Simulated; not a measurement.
**GeSe under load (space group Pnma): band-edge transport data**

Data:

```
CELL_PARAMETERS angstrom
     10.82595     0.00000     0.00000
      0.00000     3.93799     0.00000
      0.00000     0.00000     4.13953
ATOMIC_POSITIONS crystal
  Ge 0.12440 0.25000 0.09732
  Ge 0.87560 0.75000 0.90268
  Ge 0.37560 0.75000 0.59732
  Ge 0.62440 0.25000 0.40268
  Se 0.85772 0.25000 0.49451
  Se 0.14228 0.75000 0.50549
  Se 0.64228 0.75000 0.99451
  Se 0.35772 0.25000 0.00549
```

The numbers are results of PBEsol+D3BJ, rigid bands (plane waves, PAW, scalar-relativistic), not measurements. Condition of this run: biaxial strain xx = yy = +3 %, z clamped. How the cell was made: cell and atoms relaxed with PBEsol+d3bj, then loaded as said.

```json
{
  "band_gap": "0.31 eV",
  "electron conductivity mass (300 K, dilute)": "0.076 (x), 1.12 (y), 1.22 (z) mₑ",
  "effective density of states N_c (300 K)": "1.5e19 cm⁻³",
  "density_of_states_mass_electrons": "0.70 mₑ",
  "Seebeck coefficient, n-type 1e19 cm⁻³, 300 K": "-250 μV/K",
  "best n-type power factor at 300 K for τ = 10 fs (best axis; densities from 1e16 to 1e21 cm⁻³ tried, whether or not they can be reached)": "31 μW/(cm·K²) at 3e19 cm⁻³"
}
```

Rigid bands; masses and Seebeck coefficients take one relaxation time τ for all states and one kind of carrier; polarons and phonon drag are left out. Spin-orbit coupling is left out. Geometry: cell and atoms relaxed with PBEsol+D3(BJ).

PBEsol with a dispersion correction tends to overbind, so the cell can be several per cent short, in bad cases over ten, which usually narrows a gap: GeSe under load (space group Pnma).
